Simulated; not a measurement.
# Polytypes of InN

Each stacking of close-packed layers was relaxed in full (another structure type may lie lower); h and c name layers with hexagonal and cubic neighbours, and n counts the layers along c. The k-point meshes leave errors of the order of half a meV per atom in these differences.

Method: PBE (plane waves to 420 eV, PAW). Spin–orbit coupling is left out; PBE gaps are too small against experiment.

```tsv
polytype (h, c layers)	hexagonality (%)	space group	a (Å)	c/(n a)	E − E(3C), PBE (meV/atom)	PBE gap (eV)	HSE06 gap (eV)
3C (c)	0	F-43m	3.570	0.8165	0.0	0.00	–
6H (hcchcc)	33	P6_3mc	3.573	0.8141	-3.2	0.00	–
4H (hchc)	50	P6_3mc	3.575	0.8128	-4.8	0.00	–
2H (hh)	100	P6_3mc	3.580	0.8083	-9.8	0.00	–
```
